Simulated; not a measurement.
## Tl: pressure series

Take Tl in the hcp (Mg type) structure (space group P6_3/mmc, No. 194) as the base.

```xyz
2
Lattice="3.5200 0.0000 0.0000 -1.7600 3.0484 0.0000 0.0000 0.0000 5.6016" Properties=species:S:1:pos:R:3 pbc="T T T"
Tl     0.0000     2.0323     4.2012
Tl     1.7600     1.0161     1.4004
```

Cell and atoms are relaxed at each pressure.

Level of theory: plane-wave PAW DFT at the r2SCAN level (unnamed code 500 eV), no spin-orbit coupling.

```csv
pressure (GPa),volume per atom (Å³/atom)
-2,32.518
-1,31.115
0,30.053
3,27.832
7,25.921
15,23.544
30,?
50,19.045
100,16.399
```

Fit the third-order Birch–Murnaghan form P(V) = (3B₀/2)[(V₀/V)^(7/3) − (V₀/V)^(5/3)]·[1 + (3/4)(B₀′ − 4)((V₀/V)^(2/3) − 1)] (squares taken in P) to the rows shown and predict the withheld row.

Least squares on the printed values gives V₀ = 30.059 Å³/atom, B₀ = 31.4 GPa, B₀′ = 5.5; this predicts 21.011 Å³/atom, and the run gives 21.012 Å³/atom, in agreement.

Load acts through the strain it causes; cell and atoms are relaxed under it. No phonon test of stability was made. Competing high-pressure phases were not computed.
